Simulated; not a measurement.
The (101) surface of monoclinic HfO2 in its 1x1 cell (cut with top plane Hf + 2 O, bottom plane Hf + 2 O), outermost plane spacing 0.23 Å in the ideal cut (in the relaxation 2 Hf–O bonds broke)

The numbers are results of PBE (plane waves to 420 eV, PAW), not measurements.

Slab: 42 atoms, Hf14O28, 10.7 Å thick at the start; k 5x3x1, smearing 0.025 eV, dipole-corrected; all atoms relaxed; symmetry of the start imposed; no spin, no spin-orbit, no U.

| Item | Result |
|---|---|
| surface energy (mean of both faces) | 1.47 J/m² |
| surface energy before relaxation | 2.35 J/m² |
| ionisation potential (bulk valence edge below the top vacuum level) | 6.10 eV |
| electron affinity (the ionisation potential less the bulk band gap) | 2.06 eV |
| energy released by relaxation | 4.59 eV |
| cost | very roughly 19 core-minutes |
